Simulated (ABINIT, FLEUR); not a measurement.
A FLEUR input for a self-consistent single point of NiSb (P1, 4 atoms in the cell) (DFT, PBE, all-electron FLAPW (FLEUR), scalar-relativistic valence):

Input of the input generator:

```
NiSb
&input film=f /
7.4260000073 0.0000000123 0.0000000000
-3.7130000143 6.4311046486 0.0000000000
0.0000000000 0.0000000000 9.6681979015
1.0
1.0 1.0 1.0

4
28 -0.0061060000 -0.0031460000 0.0015540000
28 -0.0017330000 0.0015510000 0.5039650000
51 0.3415920000 0.6676070000 0.2496330000
51 0.6662470000 0.3339880000 0.7448480000

&comp jspins=1 /
&kpt div1=5 div2=5 div3=4 gamma=t /
&end /
```

```xml
<?xml version="1.0" encoding="UTF-8" standalone="no"?>
<fleurInput fleurInputVersion="0.39">
   <comment>
      NiSb                                                                                                
   </comment>
   <calculationSetup>
      <cutoffs Kmax="3.5" Gmax="14.0" GmaxXC="14.0" numbands="0"/>
      <scfLoop itmax="100" minDistance="0.00001" maxIterBroyd="25" imix="Anderson" alpha="0.05" precondParam="0.0" spinf="2.0"/>
      <coreElectrons ctail="T" frcor="F" kcrel="0" coretail_lmax="0"/>
      <xcFunctional name="pbe" relativisticCorrections="F"/>
      <magnetism jspins="1"/>
      <soc l_soc="F" theta="0.0" phi="0.0" spav="F"/>
      <expertModes spex="0" secvar="F"/>
      <geometryOptimization l_f="T" forcealpha="1.0" forcemix="BFGS" epsdisp="0.00001" epsforce="0.00001"/>
      <ldaU l_linMix="F" mixParam="0.05" spinf="1.0"/>
   </calculationSetup>
   <cell>
      <bzIntegration valenceElectrons="62.0" mode="gauss" fermiSmearingEnergy="0.00999582">
         <kPointListSelection listName="default-1"/>
         <!-- k-points included here -->
         <xi:include xmlns:xi="http://www.w3.org/2001/XInclude" href="kpts.xml"> </xi:include>
      </bzIntegration>
      <!-- symmetry operations included here -->
      <xi:include xmlns:xi="http://www.w3.org/2001/XInclude" href="sym.xml"> </xi:include>
      <bulkLattice scale="1.0">
         <bravaisMatrix>
            <row-1>    7.4260000072999999     0.0000000123000000     0.0000000000000000</row-1>
            <row-2>   -3.7130000142999999     6.4311046485999999     0.0000000000000000</row-2>
            <row-3>    0.0000000000000000     0.0000000000000000     9.6681979014999992</row-3>
         </bravaisMatrix>
      </bulkLattice>
   </cell>
   <atomSpecies>
      <species name="Nickel (Ni)" element="Ni" atomicNumber="28">
         <mtSphere radius="2.25" gridPoints="777" logIncrement="0.016"/>
         <atomicCutoffs lmax="8" lnonsphr="6"/>
         <electronConfig flipSpins="F">
            <coreConfig>(1s1/2) (2s1/2) (2p1/2) (2p3/2) (3s1/2)</coreConfig>
            <valenceConfig>(3p1/2) (3p3/2) (4s1/2) (3d3/2) (3d5/2)</valenceConfig>
            <stateOccupation state="(3d3/2)" spinUp="1.6" spinDown="1.6"/>
            <stateOccupation state="(3d5/2)" spinUp="2.4" spinDown="2.4"/>
         </electronConfig>
         <energyParameters s="4" p="4" d="3" f="4"/>
         <lo type="SCLO" l="1" n="3" eDeriv="0"/>
      </species>
      <species name="Antimony (Sb)" element="Sb" atomicNumber="51">
         <mtSphere radius="2.27" gridPoints="783" logIncrement="0.016"/>
         <atomicCutoffs lmax="8" lnonsphr="6"/>
         <electronConfig flipSpins="F">
            <coreConfig>(1s1/2) (2s1/2) (2p1/2) (2p3/2) (3s1/2) (3p1/2) (3p3/2) (4s1/2) (3d3/2) (3d5/2) (4p1/2) (4p3/2)</coreConfig>
            <valenceConfig>(5s1/2) (4d3/2) (4d5/2) (5p1/2) (5p3/2)</valenceConfig>
            <stateOccupation state="(5p1/2)" spinUp="0.5" spinDown="0.5"/>
            <stateOccupation state="(5p3/2)" spinUp="1.0" spinDown="1.0"/>
         </electronConfig>
         <energyParameters s="5" p="5" d="5" f="4"/>
         <lo type="SCLO" l="2" n="4" eDeriv="0"/>
      </species>
   </atomSpecies>
   <atomGroups>
      <atomGroup species="Nickel (Ni)">
         <relPos label="                   1">-.0061060000 -.0031460000 .0015540000</relPos>
         <force calculate="T" relaxXYZ="TTT"/>
      </atomGroup>
      <atomGroup species="Nickel (Ni)">
         <relPos label="                   2">-.0017330000 .0015510000 -.4960350000</relPos>
         <force calculate="T" relaxXYZ="TTT"/>
      </atomGroup>
      <atomGroup species="Antimony (Sb)">
         <relPos label="                   3">.3415920000 -.3323930000 .2496330000</relPos>
         <force calculate="T" relaxXYZ="TTT"/>
      </atomGroup>
      <atomGroup species="Antimony (Sb)">
         <relPos label="                   4">-.3337530000 .3339880000 -.2551520000</relPos>
         <force calculate="T" relaxXYZ="TTT"/>
      </atomGroup>
   </atomGroups>
   <output dos="F" band="F" slice="F">
      <checks vchk="F" cdinf="F"/>
      <bandDOS minEnergy="-.5*Htr" maxEnergy="0.5*Htr" sigma="0.015" storeEVData="T"/>
      <vacuumDOS vacdos="F" integ="F" star="F" nstars="0" locx1="0.0" locy1="0.0" locx2="0.0" locy2="0.0" nstm="0" tworkf="0.0"/>
      <unfoldingBand unfoldBand="F" supercellX="1" supercellY="1" supercellZ="1"/>
      <plotting iplot="0" polar="F">
         <plot TwoD="T" vec1="  1.0  0.0  0.0" vec2="  0.0  1.0  0.0" vec3="  0.0  0.0  1.0" zero="  0.0  0.0  0.0" file="plot"/>
      </plotting>
      <chargeDensitySlicing numkpt="0" minEigenval="0.0" maxEigenval="0.0" nnne="0" pallst="F"/>
      <specialOutput eonly="F"/>
      <magneticCircularDichroism mcd="F" energyLo="-10.0" energyUp="0.0"/>
   </output>
  <!-- We include the file relax.xml here to enable relaxations (see documentation) -->
  <xi:include xmlns:xi="http://www.w3.org/2001/XInclude" href="relax.xml"> <xi:fallback/> </xi:include>
</fleurInput>
```

Question: Translate this input to ABINIT.

Answer: This is the input that was run; spellings and numerical settings could be chosen otherwise.

```
# NiSb, PseudoDojo nc-sr-05 PBE standard
pp_dirpath "./"
pseudos "Ni.upf, Sb.upf"
acell 3.9296700000 3.9296699580 5.1161900000 Angstrom
rprim
         1.0000000000    0.0000000000    0.0000000000
        -0.5000000053    0.8660254007    0.0000000000
         0.0000000000    0.0000000000    1.0000000000
natom 4
ntypat 2
znucl 28 51
typat 1 1 2 2
xred
         0.9938940000    0.9968540000    0.0015540000
         0.9982670000    0.0015510000    0.5039650000
         0.3415920000    0.6676070000    0.2496330000
         0.6662470000    0.3339880000    0.7448480000
ecut 49
occopt 7
tsmear 0.272 eV
nband 42
kptopt 1
ngkpt 5 5 4
nshiftk 1
shiftk 0 0 0
nstep 80
tolvrs 1.0e-12
prtwf 0
prtden 0
enunit 1
```

Basis, cutoffs, solver keys and any potentials are the target program's own. This input uses DFT, PBE, plane waves, norm-conserving pseudopotentials (PseudoDojo nc-sr-05 PBE standard).

The starting cell comes from a database of computed structures (which also holds hypothetical and non-ambient phases and stackings), without a prior relaxation at this level. Its atoms were displaced at random from the sites of space group no. 194.
